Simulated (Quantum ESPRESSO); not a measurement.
## Short convergence ladders for Cd (P-3m1, 2 atoms in the cell)

```
Cd
1.0
    2.97106     0.00000     0.00000
   -1.48553     2.57301     0.00000
    0.00000     0.00000     5.60314
Cd
2
Direct
  0.33333   0.66667   0.25892
  0.66667   0.33333   0.75000
```

Base method: PBE, GBRV 1.5 ultrasoft (PBE) pseudopotentials (plane waves; Quantum ESPRESSO).

Base settings: ecutwfc = 40 Ry; ecutrho = 200 Ry; occupations = smearing; smearing = gaussian; degauss = 0.0073499 Ry; potentials = {Cd: cd_pbe_v1.uspp.F.UPF}; K_POINTS = automatic 9 9 4 0 0 0; conv_thr = 1e-11 Ry; mixing_beta = 0.4.

The count of work is k-points × plane waves × bands × iterations; it is no time. Core times come from one kind of shared machine, to one figure; runs under 30 s give none.

**The k-point mesh at a smearing width of 0.02 eV**

In this ladder: degauss = 0.00147 Ry.

Only quantities that move along the ladder and can be compared are tabulated.

| K_POINTS | free energy less the last step's (meV/atom) | pressure (GPa) | largest difference of a force vector from the last step's (eV/Å) | count of work / last | core time / last (rough) |
|---|---|---|---|---|---|
| automatic 5 5 2 0 0 0 | 93.48 | 3.66 | 0.075 | 0.015 | – |
| automatic 7 7 3 0 0 0 | -27.08 | 3.06 | 0.017 | 0.026 | – |
| automatic 10 10 5 0 0 0 | -6.72 | 3.15 | 0.013 | 0.074 | – |
| automatic 14 14 7 0 0 0 | 5.37 | 3.28 | 0.000 | 0.18 | 0.2 |
| automatic 20 20 10 0 0 0 | 1.61 | 3.17 | 0.003 | 0.51 | 0.4 |
| automatic 25 25 12 0 0 0 | 0.00 | 3.17 | 0.000 | 1.0 | 1 |

Coarsest K_POINTS that holds the free energy within 5 meV/atom of the last step, with all finer ones: automatic 20 20 10 0 0 0, at about 0.4 of the last step's time; the step before is off by 5.4 meV/atom.

Coarsest K_POINTS that holds the forces within 0.02 eV/Å of the last step, with all finer ones: automatic 7 7 3 0 0 0, at 0.026 of the last step's count of work; the step before is off by 0.075 eV/Å.

Coarsest K_POINTS that holds the pressure within 0.05 GPa of the last step, with all finer ones: automatic 20 20 10 0 0 0, at about 0.4 of the last step's time; the step before is off by 0.11 GPa.

**The width of Gaussian smearing**

In this ladder: K_POINTS = automatic 15 15 7 0 0 0.

Narrow widths need finer meshes than wide ones, so the last steps can hold mesh noise.

Only quantities that move along the ladder and can be compared are tabulated; pressure and forces are left out, as mesh noise rules them at narrow widths.

```tsv
degauss	free energy less the last step's (meV/atom)	energy extrapolated to zero width less the last step's (meV/atom)	core time / last (rough)
0.073499 Ry	-67.54	7.90	1
0.036749 Ry	-13.71	1.73	0.6
0.02205 Ry	-4.22	-0.04	1
0.0073499 Ry	0.00	0.00	1
```

Widest degauss that holds the energy extrapolated to zero width within 0.5 meV/atom of the last step, with all finer ones: 0.02205 Ry; the step before is off by 1.7 meV/atom.

Widest degauss that holds the free energy within 5 meV/atom: not settled: the last two steps still differ by 4.2 meV/atom, over half the tolerance, so the ladder does not show it.

The extrapolation to zero width removes most of the smearing's effect on the energy.

On the base run: the starting cell has typed, rounded lattice constants, without a prior relaxation at this level. Its lattice was rescaled by up to half a per cent. One atom was moved a little off its site on purpose. In the base run, with a pressure of about 4 GPa the cell is away from its equilibrium volume at this level.

Left out of this page: 2 runs of the series outside the window shown, repeating another row's setting, or not comparable.
